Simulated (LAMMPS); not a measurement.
Atomistic model of a symmetric tilt boundary about [001] in Ni (fcc), boundary plane (320) of one grain on (3-20) of the other.

Method: classical force field (static), pair style eam, the elements' _u3.eam files (universal-3 set of Foiles, Baskes and Daw), run in LAMMPS.

Starting crystal:

```
Ni
1.0
    3.52000     0.00000     0.00000
    0.00000     3.52000     0.00000
    0.00000     0.00000     3.52000
Ni
4
Direct
  0.00000   0.00000   0.00000
  0.00000   0.50000   0.50000
  0.50000   0.00000   0.50000
  0.50000   0.50000   0.00000
```

### Question
What does the simulation give for the excess volume, the largest excess energy of an atom, the disorientation (full cubic symmetry), the boundary energy (lowest found)?

### Answer
excess volume: 0.30 Å; largest excess energy of an atom: 0.37 eV; disorientation (full cubic symmetry): 22.62 °; boundary energy (lowest found): 1.16 J/m².
